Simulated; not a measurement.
Take Li2O2 (space group P6_3/mmc, No. 194; a = 3.123 Å, c = 7.565 Å; with O–O pairs, as in a peroxide) as the base.

It is then changed as follows: cell and atoms relaxed at a pressure of 1.5 GPa.

Levels (PAW): PBEsol (420 eV, scalar-relativistic without spin-orbit coupling); r2SCAN (500 eV, scalar-relativistic without spin-orbit coupling); HSE06 (420 eV, without spin-orbit coupling).

At the geometry relaxed with PBEsol, these levels gave the following band gaps, in shuffled order: (a) 2.23 eV, (b) 4.55 eV, (c) 2.93 eV.

Question: Match each gap to its level.

Answer: (a) PBEsol; (b) HSE06; (c) r2SCAN.

Single points use the geometry relaxed with PBEsol. HSE06 gaps are upper bounds (no full band path). Load acts through the strain it causes; cell and atoms are relaxed under it. Whether these cells are dynamically stable was not tested.
